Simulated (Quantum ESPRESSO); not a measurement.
A self-consistent single point of HfRh (Pm-3m, 4 atoms in the cell) with Quantum ESPRESSO.

Computed with PBEsol, SSSP 1.1.2 efficiency (PBE) pseudopotentials (plane waves; Quantum ESPRESSO).

The change in words: 2 x 1 x 1 supercell, mesh divided and rounded up; K_POINTS: automatic 7 7 7 0 0 0 → automatic 4 7 7 0 0 0. Reference geometry:
```yaml
crystal:
  lattice:
    - [3.22700, 0.00000, 0.00000]
    - [0.00000, 3.22700, 0.00000]
    - [0.00000, 0.00000, 3.22700]
  atoms:
    - { symbol: Rh, position: [0.50000, 0.50000, 0.50000] }
    - { symbol: Hf, position: [0.00000, 0.00000, 0.00000] }
```

Reference input (self-consistent single point, DFT, PBEsol, plane waves, SSSP 1.1.2 efficiency (PBE) pseudopotentials): ecutwfc = 60 Ry; occupations = smearing; smearing = cold; degauss = 0.0147 Ry; input_dft = pbesol; potentials = {Rh: Rh_ONCV_PBE-1.0.oncvpsp.upf, Hf: Hf-sp.oncvpsp.upf}; K_POINTS = automatic 7 7 7 0 0 0; conv_thr = 1e-10 Ry. This run's input differs from it in these lines:

```diff
@@ -11,3 +11,3 @@
     ibrav = 0,
-    nat = 2,
+    nat = 4,
     ntyp = 2,
@@ -26,8 +26,10 @@
 ATOMIC_POSITIONS {crystal}
-Rh    0.50000000    0.50000000    0.50000000
+Rh    0.25000000    0.50000000    0.50000000
+Rh    0.75000000    0.50000000    0.50000000
 Hf    0.00000000    0.00000000    0.00000000
+Hf    0.50000000    0.00000000    0.00000000
 K_POINTS {automatic}
-7 7 7  0 0 0
+4 7 7  0 0 0
 CELL_PARAMETERS {bohr}
-   6.09814620     0.00000000     0.00000000
+  12.19629241     0.00000000     0.00000000
    0.00000000     6.09814620     0.00000000
```

The program printed (abridged):

```
     Self-consistent Calculation

     iteration #  1     ecut=    60.00 Ry     beta= 0.70

---- Real-time Memory Report at c_bands before calling an iterative solver
           118 MiB given to the printing process from OS
            84 MiB allocation reported by mallinfo(arena+hblkhd)
------------------

     total energy              =    -658.42780972 Ry
     estimated scf accuracy    <       0.76734552 Ry

     iteration #  2     ecut=    60.00 Ry     beta= 0.70

---- Real-time Memory Report at c_bands before calling an iterative solver
           127 MiB given to the printing process from OS
   [... lines left out ...]

---- Real-time Memory Report at c_bands before calling an iterative solver
           137 MiB given to the printing process from OS
           102 MiB allocation reported by mallinfo(arena+hblkhd)
------------------

     total energy              =    -658.90531229 Ry
     estimated scf accuracy    <          1.4E-10 Ry

     iteration # 14     ecut=    60.00 Ry     beta= 0.70

---- Real-time Memory Report at c_bands before calling an iterative solver
           137 MiB given to the printing process from OS
           102 MiB allocation reported by mallinfo(arena+hblkhd)
------------------
     End of self-consistent calculation

     the Fermi energy is    19.7008 ev

!    total energy              =    -658.90531229 Ry
     estimated scf accuracy    <          2.9E-12 Ry
     smearing contrib. (-TS)   =      -0.00148134 Ry
     internal energy E=F+TS    =    -658.90383095 Ry

     convergence has been achieved in  14 iterations

     Forces acting on atoms (cartesian axes, Ry/au):

     atom    1 type  1   force =     0.00000042    0.00000000   -0.00000000
     atom    2 type  1   force =    -0.00000042    0.00000000   -0.00000000
     atom    3 type  2   force =     0.00000000    0.00000000    0.00000000
     atom    4 type  2   force =     0.00000000    0.00000000    0.00000000

     Total force =     0.000001     Total SCF correction =     0.000003
     SCF correction compared to forces is large: reduce conv_thr to get better values

          total   stress  (Ry/bohr**3)                   (kbar)     P=       10.21
   0.00006424   0.00000000   0.00000000            9.45        0.00        0.00
   0.00000000   0.00007202   0.00000000            0.00       10.59        0.00
   0.00000000   0.00000000   0.00007202            0.00        0.00       10.59

   JOB DONE.
```

The run converged in 14 iterations. Against the reference run the free energy falls by 9.3 meV/atom and the pressure hardly changes (0.96 to 1.02 GPa). The crystal is the same in both runs, so the fall in energy is no physical effect of the supercell: it comes from the k-mesh, as 4 points along the doubled axis sample more finely than 7 along the original one. The unequal mesh also makes the stress of this cubic crystal slightly anisotropic. The full log also holds: “c_bands:  1 eigenvalues not converged”. The full log also holds: “SCF correction compared to forces is large: reduce conv_thr to get better values”.

The starting cell comes from a database of published, mostly measured structures (it also holds non-ambient and calculated ones), without a prior relaxation at this level. Spin-orbit coupling is off. Spin polarisation is off.

Cost on one core of a shared machine: roughly 2 min.
